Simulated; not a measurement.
Cell of (MgS)6/(CdS)6 zinc blende (001) superlattice on MgS (MgS and CdS held in this type, which need not be the stable form), with its geometry taken from a PBE run:

```
CELL_PARAMETERS angstrom
      4.02922     0.00000     0.00000
      0.00000     4.02922     0.00000
      0.00000     0.00000    35.79317
ATOMIC_POSITIONS crystal
  Mg 0.00000 0.00000 0.00217
  S  0.50000 0.00000 0.04192
  Mg 0.50000 0.50000 0.08170
  S  0.00000 0.50000 0.12150
  Mg 0.00000 0.00000 0.16131
  S  0.50000 0.00000 0.20113
  Mg 0.50000 0.50000 0.24096
  S  0.00000 0.50000 0.28077
  Mg 0.00000 0.00000 0.32057
  S  0.50000 0.00000 0.36035
  Mg 0.50000 0.50000 0.40010
  S  0.00000 0.50000 0.43955
  Cd 0.00000 0.00000 0.48331
  S  0.50000 0.00000 0.52695
  Cd 0.50000 0.50000 0.57052
  S  0.00000 0.50000 0.61407
  Cd 0.00000 0.00000 0.65761
  S  0.50000 0.00000 0.70113
  Cd 0.50000 0.50000 0.74466
  S  0.00000 0.50000 0.78820
  Cd 0.00000 0.00000 0.83175
  S  0.50000 0.00000 0.87532
  Cd 0.50000 0.50000 0.91896
  S  0.00000 0.50000 0.96272
```

Computed with PBE with spin-orbit coupling (plane waves to 420 eV, PAW).  Its k-point mesh 6×6×1, Fermi–Dirac width 0.01 eV.

Q: Give the plane-averaged electrostatic potential energy of an electron along the normal (the smooth PAW potential), about its mean over the cell.

A: (z (Å), V (eV)): (0.000, -2.08); (0.298, -1.38); (0.597, 0.82); (0.895, 0.72); (1.193, -0.49); (1.491, -0.74); (1.790, -0.52); (2.088, 0.64); (2.386, 0.92); (2.684, -1.24); (2.983, -2.12); (3.281, -0.32); (3.579, 1.20); (3.878, 0.07); (4.176, -0.67); (4.474, -0.70); (4.772, -0.13); (5.071, 1.15); (5.369, 0.07); (5.667, -1.98); (5.966, -1.56); (6.264, 0.67); (6.562, 0.88); (6.860, -0.40); (7.159, -0.72); (7.457, -0.57); (7.755, 0.49); (8.053, 1.06); (8.352, -0.99); (8.650, -2.17); (8.948, -0.59); (9.247, 1.18); (9.545, 0.23); (9.843, -0.63); (10.141, -0.71); (10.440, -0.25); (10.738, 1.06); (11.036, 0.32); (11.335, -1.84); (11.633, -1.75); (11.931, 0.45); (12.229, 0.99); (12.528, -0.32); (12.826, -0.73); (13.124, -0.62); (13.422, 0.32); (13.721, 1.12); (14.019, -0.77); (14.317, -2.19); (14.616, -0.84); (14.914, 1.07); (15.212, 0.33); (15.510, -0.51); (15.809, -0.50); (16.107, 0.03); (16.405, 1.12); (16.703, 0.85); (17.002, -0.21); (17.300, -0.75); (17.598, -0.20); (18.046, 1.20); (18.344, 0.65); (18.642, -0.20); (18.941, -0.31); (19.239, 0.13); (19.537, 1.13); (19.835, 0.81); (20.134, -0.24); (20.432, -0.75); (20.730, -0.17); (21.028, 0.88); (21.327, 1.07); (21.625, 0.06); (21.923, -0.32); (22.222, -0.18); (22.520, 0.72); (22.818, 1.15); (23.116, 0.22); (23.415, -0.65); (23.713, -0.55); (24.011, 0.41); (24.310, 1.20); (24.608, 0.51); (24.906, -0.25); (25.204, -0.30); (25.503, 0.22); (25.801, 1.16); (26.099, 0.70); (26.397, -0.34); (26.696, -0.74); (26.994, -0.07); (27.292, 0.97); (27.591, 0.99); (27.889, -0.03); (28.187, -0.33); (28.485, -0.13); (28.784, 0.83); (29.082, 1.10); (29.380, 0.11); (29.678, -0.69); (29.977, -0.47); (30.275, 0.53); (30.573, 1.22); (30.872, 0.42); (31.170, -0.26); (31.468, -0.28); (31.766, 0.33); (32.065, 1.22); (32.363, 0.62); (32.661, -0.41); (32.960, -0.72); (33.258, 0.02); (33.556, 1.05); (33.854, 0.93); (34.153, -0.17); (34.451, -0.54); (34.749, -0.43); (35.047, 0.65); (35.346, 0.82); (35.644, -1.34)
